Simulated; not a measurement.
**NH3 on monolayer 1H MoS2, one in a 3x3 cell, started at the site 'bridge S-S (span 3.2 Å)'**

Host crystal: monolayer 1H MoS2, with a band gap (PBE, scalar-relativistic without spin-orbit coupling).

Method: PBE (plane waves to 420 eV, PAW).

Model: 31-atom slab, 2x2x1 mesh, Fermi-Dirac 0.01 eV, dipole correction, 1 atoms held, the rest relaxed; no symmetry held; no spin, no spin-orbit, no U, no dispersion correction. At the end no host atom lies within bonding distance. In PBE it is, or lies within 0.03 eV of, the lowest of the starts that converged.

```
Property                                                                                                                                         Result
--------------------------------------------------------------------------------------  ---------------------------------------------------------------
adsorption energy against NH3(g)                                                                                                              -0.026 eV
change of the step from the bottom to the top vacuum level, against the clean slab                                                             -0.55 eV
energy released by relaxation                                                                                                                   2.50 eV
height of the binding atom over the mean of the host atoms within 0.3 Å of the top one                                                          3.369 Å
nearest host atoms of the binding atom                                                                            S at 3.76 Å, S at 3.79 Å, S at 4.01 Å
largest move of a host atom                                                                                                                      0.00 Å
note                                                                                    in the relaxation the adsorbate left its starting site by 0.6 Å
cost                                                                                                             about 23 core-minutes (a rough figure)
```

A negative adsorption energy means that the adsorbate is more stable on the surface than in its reference.
